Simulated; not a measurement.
## Response to strain in TiSi2

Consider TiSi2 (space group Fddd, No. 70; a = 4.806 Å, b = 8.265 Å, c = 8.565 Å). Axes: x, y, z lie along a, b, c of the conventional cell.

Strains are applied to the cell and any free atomic positions relax; under biaxial strain the out-of-plane vector relaxes too; under stress the whole cell relaxes.

Levels (PAW): PBE (420 eV, no spin-orbit coupling); r2SCAN (500 eV, no spin-orbit coupling).

The base cell above is that of PBE; each level relaxes its own structures.

Notes on the quantities. energy relative to the base: free energy F.

```json
[
 {"case": "biaxial strain −2.91 %, plane normal [001], relaxed out of plane", "energy relative to the base, PBE": "+27 meV/atom", "energy relative to the base, r2SCAN": "+28 meV/atom"},
 {"case": "biaxial strain −0.52 %, plane normal [001], relaxed out of plane", "energy relative to the base, PBE": "+0.8 meV/atom", "energy relative to the base, r2SCAN": "+0.8 meV/atom"},
 {"case": "isotropic strain −5.29 %", "energy relative to the base, PBE": "+191 meV/atom", "energy relative to the base, r2SCAN": "+198 meV/atom"},
 {"case": "isotropic strain −2.69 %", "energy relative to the base, PBE": "+45 meV/atom", "energy relative to the base, r2SCAN": "+47 meV/atom"},
 {"case": "isotropic strain +4.09 %", "energy relative to the base, PBE": "+83 meV/atom", "energy relative to the base, r2SCAN": "+86 meV/atom"},
 {"case": "uniaxial strain ε_yy = −1.61 %", "energy relative to the base, PBE": "+3.9 meV/atom", "energy relative to the base, r2SCAN": "+3.9 meV/atom"},
 {"case": "uniaxial strain ε_zz = −0.66 %", "energy relative to the base, PBE": "+0.7 meV/atom", "energy relative to the base, r2SCAN": "+0.8 meV/atom"},
 {"case": "uniaxial strain ε_zz = +1.07 %", "energy relative to the base, PBE": "+2.0 meV/atom", "energy relative to the base, r2SCAN": "+2.0 meV/atom"},
 {"case": "strain tensor (xx, yy, zz, yz, xz, xy) = (+1.14, +0.24, −0.47, −1.09, +0.93, +0.52) %", "energy relative to the base, PBE": "+5.4 meV/atom", "energy relative to the base, r2SCAN": "+5.8 meV/atom"},
 {"case": "uniaxial stress, 2 GPa tension along x", "energy relative to the base, PBE": "+0.6 meV/atom", "energy relative to the base, r2SCAN": "+0.6 meV/atom"},
 {"case": "tensor shear ε_xz = +1.26 %", "energy relative to the base, PBE": "+2.9 meV/atom", "energy relative to the base, r2SCAN": "+3.1 meV/atom"},
 {"case": "tensor shear ε_xz = +3.30 %", "energy relative to the base, PBE": "+20 meV/atom", "energy relative to the base, r2SCAN": "+21 meV/atom"}
]
```

The two levels differ by at most about 7.3 meV/atom. Near ties aside, they put the cases in the same order.

Without a gap, meshes like the base's 13×13×13 leave anisotropic stresses uncertain by several tenths of a GPa, and small strain energies with them. Beyond what the load breaks, stability against distortions was not tested. All final runs are without spin polarisation.
